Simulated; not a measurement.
Take Ru in the hcp (Mg type) structure (space group P6_3/mmc, No. 194; a = 2.722 Å, c = 4.294 Å; relaxed with 0.1 eV smearing) as the base. Axes: x lies along a and z along c of the hexagonal cell.

Level of theory: PBE (PAW; 420 eV plane waves; spin-orbit coupling left out).

Perturbation: the cell is stretched by 2.50 % along x with no lateral relaxation; the atoms relax in the strained cell.

Task: Predict the stress tensor and what it implies for the stiffness.

Result: Stress of the strained cell less that of the base (GPa, compression positive):
```
  -12.5     0.0     0.0
    0.0    -4.2     0.0
    0.0     0.0    -4.0
```

Then −Δσ_ii/ε with ε = 0.0250 gives secant stiffness values (nonlinear terms included at this strain): C11 ≈ 500 GPa, C12 ≈ 169 GPa and C13 ≈ 161 GPa.

As a check, the harmonic strain energy −½ V₀ Δσ:ε is 13 meV/atom; the computed energy rise is 14 meV/atom.

No phonon test of stability was made. All final runs are without spin polarisation.
